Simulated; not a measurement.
## CO on the 1x1 (111) surface of ScAl3 (cut with top plane 3 Al + Sc), one in a 1x1 cell, started at the site 'top Sc'

Host crystal: ScAl3, a metal or without a clear band gap (PBE).

The numbers are results of r2SCAN, at the PBE geometry (plane waves to 500 eV, PAW), not measurements.

Slab: 18 atoms, 7.4 Å thick at the start under the adsorbate (thin: gaps and levels are the slab's own); k 6x6x1, smearing 0.1 eV, dipole-corrected; single point; on the structure that PBE left under its start's symmetry; no spin, no spin-orbit, no U, no dispersion correction. At the end it is bonded to Sc. In PBE it is, or lies within 0.03 eV of, the lowest of the starts that converged; the order may differ at this level.

| Property | Result |
|---|---|
| adsorption energy against CO(g) at the same level | -1.07 eV |
| work function of the top face | 5.12 eV |
| change of the work function | 0.80 eV |
| change of the step from the bottom to the top vacuum level, against the clean slab | 0.77 eV |
| height of the binding atom over the mean of the host atoms within 0.3 Å of the top one | 2.111 Å |
| nearest host atoms of the binding atom | Sc at 2.24 Å, Al at 3.56 Å, Al at 3.56 Å |
| caution | the clean host was not checked against rearrangement in a larger or rattled cell |
| cost | around 40 core-seconds (rough) |

A negative adsorption energy means that the adsorbate is more stable on the surface than in its reference.
